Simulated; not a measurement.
Start of a relaxation of (Ca,Pb)TiO3 alloy cell Ca3PbTi4O12 (perovskite start), prepared with a machine-learned potential:

```xyz
20
Lattice="3.9949 3.9189 -0.0028 -3.9712 3.8935 0.0018 -0.0044 -0.0009 7.6973" Properties=species:S:1:pos:R:3 pbc="T T T"
Ca    -0.1793    -0.0475     0.0528
Ca    -0.2143    -0.0656     3.8746
Ca    -0.0905     3.9028     0.0281
Pb    -0.1737     3.7920     3.8776
Ti     1.8965     1.9239     1.9313
Ti     1.8970     1.9269     5.7975
Ti    -2.0925     1.9310     1.9040
Ti    -2.0906     1.9324     5.8412
O      1.7218     2.2927     0.0049
O      2.3721     1.9117     3.8533
O     -1.5578     1.8257     0.0075
O     -2.2171     2.3169     3.8538
O     -1.8156     3.9496     1.6537
O     -1.7300     3.9590     6.0296
O      2.0615     3.9638     2.0864
O      2.0058     3.9724     5.6038
O      0.0838     1.8077     2.2330
O      0.0948     1.7719     5.4805
O      0.0985     5.9403     1.5573
O      0.1047     6.0223     6.1535
```

Level of theory: PBE (plane waves to 420 eV, PAW). Scalar-relativistic, without spin–orbit coupling; the runs are not spin-polarised. Its k-point mesh 4×4×3, Fermi–Dirac width 0.01 eV.

Held fixed: nothing of the cell; free forces relaxed under 0.03 eV/Å.

Question: What does it relax into, and how much energy is released?

Answer: The energy falls by 0.085 eV, and the end has space group P1.

```xyz
20
Lattice="3.9603 3.8816 -0.0011 -3.9359 3.8555 0.0012 -0.0021 0.0001 7.7466" Properties=species:S:1:pos:R:3 pbc="T T T"
Ca     0.0533     0.1438     0.0160
Ca    -0.2624    -0.1028     3.8889
Ca     0.1290     4.0765     0.0176
Pb    -0.0871     3.8093     3.8884
Ti     1.8642     1.9434     1.9380
Ti     1.8659     1.9470     5.8303
Ti    -2.0572     2.0020     1.9284
Ti    -2.0476     1.9984     5.8836
O      1.6223     2.1365     0.0107
O      2.3128     1.8411     3.8837
O     -1.7061     1.6432     0.0066
O     -2.2110     2.2308     3.8762
O     -1.6076     3.8724     1.6419
O     -1.6090     3.8722     6.1225
O      1.8006     3.8775     2.1164
O      1.8079     3.8749     5.6441
O      0.0731     1.5874     2.2132
O      0.0722     1.5915     5.5555
O      0.0916     6.0828     1.6149
O      0.0931     6.0793     6.1510
```
